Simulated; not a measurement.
## What uniaxial stress, 2 GPa tension along z does to PtSe2

Start from PtSe2 in the CdI2 type structure (space group P-3m1, No. 164; a = 3.772 Å, c = 4.821 Å; layered; relaxed with 0.1 eV smearing). Axes: x lies along a and z along c of the hexagonal cell.

Now apply this change: uniaxial stress, 2 GPa tension along z, with the cell and atoms free to relax against it.

Level of theory: PBE-D3(BJ), without spin-orbit coupling. Γ-centred 18×18×12 mesh, Fermi–Dirac width 0.1 eV.

| quantity | base | changed | shift |
|---|---|---|---|
| volume per atom | 19.80 Å³ | 20.67 Å³ | +0.861 Å³ |
| space group | P-3m1 (No. 164) | P-3m1 (No. 164) | – |
| energy relative to the base (free energy F) | 0 meV/atom | +8.7 meV/atom | +8.7 meV/atom |
| band gap | zero | zero | – |
| strain response (xx, yy, zz) | – | (−0.86, −0.86, +6.17) % | – |

Beyond what the load breaks, stability against distortions was not tested. The final runs are not spin-polarised. Bulk PtSe2 is a known semimetal, so the zero gap of the base is expected.
